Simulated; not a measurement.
Input for Pb-slab alone, frozen as in the stack:

Input:
```yaml
crystal:
  lattice:
    - [3.591342014, 0.0, 0.0]
    - [-1.795671007, 3.110193418, 0.0]
    - [0.0, 0.0, 34.131]
  atoms:
    - { symbol: Pb, position: [0.333333333, 0.666666667, 0.493445414] }
    - { symbol: Pb, position: [0.0, 0.0, 0.573779714] }
    - { symbol: Pb, position: [0.666666667, 0.333333333, 0.657086421] }
    - { symbol: Pb, position: [0.333333333, 0.666666667, 0.738298182] }
  symmetry: { detect: true }
basis:
  ecutwfc: 420
  ecutrho_ratio: 4
  xc_grid: 2
kpoints:
  mp_grid: { grid: [15, 15, 1] }
hamiltonian:
  xc: pbe
  dispersion: d3bj
  pseudopotentials: { kind: paw }
scf:
  n_extra_bands: 16
  occupations: { method: fermi_dirac, width: 0.05 }
output:
  forces: true
  eigenvalues: true
efield:
  axis: 3
  dipole_correction: true
```

The numbers are results of PBE+D3(BJ) (plane waves to 420 eV, PAW), not measurements. No spin–orbit coupling. Its k-point mesh 15×15×1, Fermi–Dirac width 0.05 eV. A dipole correction is on.

**Question.** Write the closing report of this run, without the band table and long remarks, to eight decimals at most.

**Answer.** 
```
SCF converged after 7 iterations
Free energy (F): -47626.534262 eV
Harris-Foulkes:  -47626.534262 eV  (|F-HF|=1.80e-9)
Internal energy: -47626.517986 eV  (E = F + TS)
E sigma→0 (E₀):  -47626.526124 eV
Entropy (-TS):   -0.016277 eV (-4.069 meV/atom)
Fermi energy:    0.855623 eV
Dipole field:    D = 0.000167 V/Å  (p = 0.000353 e·Å, saw-weighted, corrected)
Work function:   Φ+ = 3.8593 eV   Φ− = 3.8650 eV
Levels:          The Fermi level and band energies are counted from a zero that moves with the ramp; work functions are not
--- Per-component energies (eV) ---
  E_band       = -708.382269
  E_kinetic    = 1152.493694
  E_local      = -71018.971997  (includes V_loc(G=0)·N_el)
  E_nonlocal   = 1398.009471
  E_hartree    = 34812.959720
  E_xc         = -881.276884
  E_vxc        = -527.415095  (∫ρ·V_xc dr)
  E_paw        = -41621.904515  (= ΣΔE_a)
  E_vpaw       = -1338.437564  (= ΣTr[D̂ρ^β])
  E_aug_tail   = 0.000194  (compensation charges beyond the density's cutoff)
  E_efield     = 0.000000  (sawtooth field / dipole correction)
  E_vefield    = 0.000070  (∫n·V_field dr)
  E_ewald      = 28533.400790
  E_disp       = -1.228459  (pairwise vdW)
  E_smearing   = -0.016277  (= −TS)
  E_closure    = 0.000000  (closes the sum)
  Σ components = -47626.534262   (vs F -47626.534262, Δ=0.00e0)
--- Forces (eV/Å), atoms counted from 1 ---
  atom   1  Pb    0.00000000     0.00000000    -0.01624735
  atom   2  Pb     0.00000000    0.00000000     0.01450072
  atom   3  Pb     0.00000000     0.00000000     0.01504198
  atom   4  Pb    0.00000000     0.00000000    -0.01329237
  max |Σ_I F_I| component: 2.97e-6 eV/Å
```

Cost: about 23 core-seconds (a rough figure).
